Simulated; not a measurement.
PBE against PBEsol: AlN, biaxial strain −1.18 %, plane normal [111], relaxed out of plane

The reference is AlN in the rock salt structure (space group Fm-3m, No. 225; a = 4.071 Å; a model cell, its experimental status unchecked). Axes: x, y, z lie along the cube axes.

(Cell as relaxed with PBE.)

Levels (PAW): PBE (420 eV, scalar-relativistic without spin-orbit coupling); PBEsol (420 eV, no SOC).

Each level relaxes its own structure.

```
base                      PBE    PBEsol
-------------------  --------  --------
volume per atom       8.43 Å³   8.27 Å³
lattice parameter a  407.1 pm  404.5 pm
band gap              4.44 eV   4.55 eV
```

The change: biaxial strain −1.18 %, plane normal [111], relaxed out of plane (Cartesian); in-plane vectors clamped, the third vector and the atoms free.

```csv
quantity,PBE,PBEsol
out-of-plane strain,+0.17 %,…
shift of the gap caused by the change,+0.11 eV,…
"pressure (mean of the normal stresses, compression positive)",58.0 kbar,…
"valley order (the lowest conduction-band minima on the path, energy above the VBM, named in the base's zone)",X along [010] 4.55 eV; Γ 5.62 eV; L along [1-1-1] 6.02 eV,…
```

**Question.** Predict the PBEsol column.

**Answer.** 
- out-of-plane strain, PBEsol: +0.19 %
- shift of the gap caused by the change, PBEsol: +0.09 eV
- pressure (mean of the normal stresses, compression positive), PBEsol: 60.0 kbar
- valley order (the lowest conduction-band minima on the path, energy above the VBM, named in the base's zone), PBEsol: X along [010] 4.63 eV; Γ 5.87 eV; L along [1-1-1] 6.04 eV

PBE's shift of the gap caused by the change lies 0.028 eV above PBEsol's; PBE's pressure lies 2.0 kbar below PBEsol's; both order the valleys alike. Neither level is exact; PBEsol is the comparison here, not a measurement.

No phonon test of stability was made. The base started in P3_121 and relaxed to Fm-3m at this level. This is not the structure that AlN has at room temperature and ambient pressure.
